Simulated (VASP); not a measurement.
## Au: energy against strain

Au (fcc, Fm-3m, 17.552 Å³/atom and stress up to 0.18 GPa in the relaxed cell, cube axes along x, y and z) under a strain ε along a cube axis (axis z), the other axes held. r2SCAN in VASP (plane waves, PAW), 480 eV, 18×18×18 Γ-centred mesh, Methfessel-Paxton smearing 0.10 eV.

Here s stands for strain and y for E less E0.

| strain (%) | E less E0 (meV/atom) |
|---|---|
| -1.50 | 2.65 |
| -1.00 | 1.26 |
| -0.50 | 0.38 |
| 0.00 | 0.00 |
| 0.50 | 0.11 |
| 1.00 | 0.70 |
| 1.50 | 1.74 |
| 3.00 | ? |

Fit y of the 7 rows that show it with a parabola. Least squares gives y = 0.002 - 0.2943·s + 0.9752·s². Residuals (row less fit): 0.012, -0.011, -0.013, -0.002, 0.011, 0.017, -0.015; standard error 0.017 (degrees of freedom: 4). Twice the quadratic coefficient over the volume, 2 × 0.9752 meV × 10⁴ × 0.1602 / 17.552 Å³, is the elastic constant C11 = about 180 GPa.

**Question.** Predict the withheld y at s = 3.00 from the fit, and compare with the calculation.

**Answer.** y = 0.002 - 0.2943 × 3.0 + 0.9752 × 3.0² = 7.896 meV/atom. The calculation gives 7.46 meV/atom, 0.436 meV/atom below the prediction (5.8 % of the range of y in the table). The row lies outside the fitted rows, so this is an extrapolation. From the scatter of the fitted rows alone, a prediction at this place has a standard error of 0.063 meV/atom, so the miss is 6.9 times that.

A polynomial of degree 3 through the 12 other runs of the series gives 7.49 there, so most of the miss is curvature that the fit leaves out. In a metal these values are sensitive to mesh and smearing; energies are taken to zero smearing, stresses follow the free energy. Spin-orbit coupling is left out, which can shift these values for the heavy elements here. Rows are the converged runs of the series near zero and its far end, less any whose ions stayed unrelaxed beside relaxed ones; series whose fitted rows scatter by over a few per cent of the range, as at a crossing or softening among them, aren't shown in this form. Most that stay on the fit to the last digits aren't either.
